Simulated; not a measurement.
The slab is Si(111) 1x1 surface, 6 top atoms, 3 bilayers, bottom bilayer H-capped and fixed, every top atom capped by F; cell 11.5 x 6.6 Å; about 7 Å thick over the host's atoms, 18 atoms held. Method: PBE-D3(BJ) (plane waves to 420 eV, PAW). k mesh 1 x 2 x 1. The slab states were run without spin polarisation. A thicker slab, a larger cell or a denser mesh can move such energies by a tenth of an eV or more. Energies are static: no zero-point or thermal part. Each state was relaxed from one prepared geometry.

One SiH2Cl2 a cell is brought to Si(111):F. Relaxed result near the molecule:

```
atom    x (Å)  y (Å)   z (Å)
------  -----  -----  ------
F(31)   5.786  3.341  11.101
F(46)   7.658  6.646  11.125
Si(b0)  5.883  3.997  14.252
Cl(b1)  3.911  4.222  13.721
Cl(b2)  6.452  2.027  14.061
H(b3)   6.026  4.380  15.679
H(b4)   6.719  4.822  13.346
```

Question: What is the adsorption energy against the free SiH2Cl2 and the slab before, and how much of it is dispersion?

Answer: -0.26 eV (negative: bound); the D3 term gives -0.25 eV of it. Its closest contacts to the rest of the cell: H(b4)...F(31) 2.85 Å, H(b4)...F(46) 3.02 Å, Si(b0)...F(31) 3.22 Å.
